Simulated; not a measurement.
Input and output of a self-consistent single point for the (111) slab of Nb (cut from a parent of space group no. 229; 8 atoms in the cell) (unnamed code).

Level of theory: PBE, PAW files (plane waves; the unnamed code).

```
CELL_PARAMETERS angstrom
      4.67026     0.00000     0.00000
      2.33513     4.04456     0.00000
      0.00000     0.00000    16.70400
ATOMIC_POSITIONS crystal
  Nb 0.75000 0.75000 0.35666
  Nb 0.41667 0.41667 0.29933
  Nb 0.41667 0.41667 0.47133
  Nb 0.08333 0.08333 0.41400
  Nb 0.08333 0.08333 0.58600
  Nb 0.75000 0.75000 0.52867
  Nb 0.75000 0.75000 0.70067
  Nb 0.41667 0.41667 0.64334
```

Reference input (self-consistent single point, DFT, PBE, plane waves, PAW files): basis.ecutwfc = 30.9 Ry; kpoints.mp_grid.grid = 6 6 1; hamiltonian.xc = pbe; hamiltonian.pseudopotentials = {kind: paw} (the program's default PAW files); scf.occupations.method = fermi_dirac; scf.occupations.width = 0.0037 Ry. This run's input differs from it in these lines:

Unnamed-code input:
```diff
@@ -15,3 +15,3 @@
 basis:
-  ecutwfc: 30.9 Ry
+  ecutwfc: 18.4 Ry
 kpoints:
```

Log, with long lists cut:

```
SCF iter   1: F=—  HF=-36420.069905 eV  |F-HF|=—  |Δ(HF+E_count)|=         —  Δρ=6.70e-2  dr2=1.00e2  ethr=3.10e-3  ⟨swp⟩=8.9  Hψ=2067  notcnv=0
all-band conjugate gradients solve this SCF's bands
preconditioner: auto → LDOS
SCF iter   2: F=—  HF=-36423.210000 eV  |F-HF|=—  |Δ(HF+E_count)|=    3.14e0  Δρ=9.21e-2  dr2=3.57e2  ethr=3.10e-3  ⟨swp⟩=8.4  Hψ=2050  notcnv=0  defer=6  recentre
   [... lines left out ...]
SCF iter   8: F=—  HF=-36410.281073 eV  |F-HF|=—  |Δ(HF+E_count)|=   1.86e-5  Δρ=1.04e-4  dr2=6.57e-5  ethr=4.80e-7  ⟨swp⟩=4.0  Hψ=937  notcnv=0  defer=8
SCF iter   9: F=—  HF=-36410.281067 eV  |F-HF|=—  |Δ(HF+E_count)|=   5.34e-6  Δρ=2.90e-5  dr2=4.45e-6  ethr=6.32e-8  ⟨swp⟩=2.1  Hψ=595  notcnv=0  defer=8
SCF iter  10: F=—  HF=-36410.281070 eV  |F-HF|=—  |Δ(HF+E_count)|=   2.60e-6  Δρ=6.86e-6  dr2=1.59e-7  ethr=4.28e-9  ⟨swp⟩=2.4  Hψ=588  notcnv=0  defer=8
SCF iter  11: F=-36410.281070 eV  HF=-36410.281070 eV  |F-HF|=2.87e-8  |Δ(HF+E_count)|=   1.83e-7  Δρ=2.16e-6  dr2=5.06e-8  ethr=9.62e-11  ⟨swp⟩=18.3  Hψ=2244  notcnv=0
SCF 1 converged in 11 iterations: F = -36410.281070 eV  dr2 = 5.06e-8
Free energy (F): -36410.281070 eV
Internal energy: -36410.193917 eV  (E = F + TS)
E sigma→0 (E₀):  -36410.237494 eV
Entropy (-TS):   -0.087153 eV (-10.894 meV/atom)
Fermi energy:    6.484142 eV
--- Forces (eV/Å), atoms counted from 1 ---
  atom   1  Nb    -0.00000000     0.00000000    -0.21501816
  atom   2  Nb     0.00000000    -0.00000000     1.91816914
  atom   3  Nb     0.00000000     0.00000000    -0.13115249
  atom   4  Nb    -0.00000000    -0.00000000    -1.20094188
  atom   5  Nb     0.00000000    -0.00000000     1.20094188
  atom   6  Nb    -0.00000000    -0.00000000     0.13115249
  atom   7  Nb    -0.00000000     0.00000000    -1.91816914
  atom   8  Nb     0.00000000    -0.00000000     0.21501816
--- Stress (GPa, compression-positive) ---
       -4.683017      -0.000000      -0.000000
       -0.000000      -4.683017      -0.000000
       -0.000000      -0.000000      -4.194329
  P = ⅓ Tr σ = -4.5201 GPa (-45.201 kbar)
  The stress holds the Pulay correction. Without it, at fixed plane waves, as pw.x and ABINIT print it: P = -11.5732 GPa
```

The run converged in 11 iterations. Against the reference run the free energy rises by 239 meV/atom and the largest force hardly changes (1.926 to 1.918 eV/Å).

The starting cell comes from a database of computed structures (which also holds hypothetical and non-ambient phases and stackings), without a prior relaxation at this level. The slab is cut from that crystal, and its faces are unrelaxed. Its lattice was rescaled in the plane by a random factor within 2.5 % of one. Spin polarisation is off. Forces in this geometry exceed 1 eV/Å. The cutoff lies below the one recommended for these files.
